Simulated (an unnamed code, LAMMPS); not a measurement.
Amorphous carbon, 1000 atoms, cooled at 50 K/ps under 10 GPa. Cell 20.21 × 20.21 × 20.21 Å, C1000, 1000 atoms. Prepared with Erhart-Albe potential (SiC_Erhart-Albe.tersoff) (LAMMPS): heated to 4700 K at 1.8 g/cm3, cooled to 500 K at 50 K/ps under 10 GPa, released and minimised. 

Basis: localised support functions (accuracy medium) on a full density matrix. k-points: zone centre alone; occupations: Fermi-Dirac, 0.050 eV; spin polarisation not allowed. Spin-orbit coupling is left out.

The relaxation was stopped after a set number of steps, with force components up to 1.335 eV/Å left.

### Question
Give the energy, gap and bonding at the level the unnamed code with PBE, support functions at accuracy medium on the grid of 420 eV.

### Answer

- energy over the perfect crystal(s), per atom = 0.707 eV/atom
- electronic character of the cell = no gap resolved at this smearing
- coordination (neighbours within 1.699 Å) = 2.4 % 2-fold, 82.8 % 3-fold, 14.8 % 4-fold
- C-C bonds, mean ± spread = 1.492 ± 0.073 Å
- bond angles, mean ± spread = 116.2° ± 11.2°
- pressure = -8.45 GPa
